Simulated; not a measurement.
Substrate model: beta-cristobalite SiO2(100) with geminal silanols, 2x2 cell, lowest Si atoms H-capped and held; cell 10.3 x 10.3 Å; in-plane lattice constant set by hand; about 5 Å thick over the host's atoms, 20 atoms held. These are PBE-D3(BJ) (plane waves to 420 eV, PAW) values and carry that method's errors. k mesh 1 x 1 x 1. The slab states were run without spin polarisation. Slab thickness, cell and mesh are as stated and are not converged limits. All energies are electronic energies at 0 K, without vibrations. Each state was relaxed from one prepared geometry.

End state of this step: the surface fragment of GeH4 exchanges a second ligand with a neighbouring O-H group. Atoms near the product:

```
atom     x (Å)   y (Å)  z (Å)
------  ------  ------  -----
Si(1)    0.331   5.471  5.722
O(15)    0.510   6.889  4.923
O(36)    1.471  10.315  6.580
H(37)    1.360   9.560  7.181
O(40)    1.807   4.985  6.168
H(41)    1.400   7.997  8.473
O(42)   -0.637   5.695  7.021
H(43)   -1.599   5.665  6.832
H(45)    3.114  10.799  6.607
Ge(a0)   3.000   4.773  7.460
H(a2)    3.382   3.290  7.480
H(a3)    0.802   7.723  8.102
H(a4)    2.504   5.425  8.753
```

What energy does it take to move H2 into the gas, one a cell, with the surface relaxed behind it, and what are its closest contacts before it leaves?

0.12 eV. Its closest contacts to the rest of the cell: H(41)...H(37) 2.03 Å, H(a3)...H(37) 2.13 Å, H(a3)...O(42) 2.71 Å.

The cristobalite slab is an idealised model of a hydroxylated silica surface, not a relaxed bulk phase.
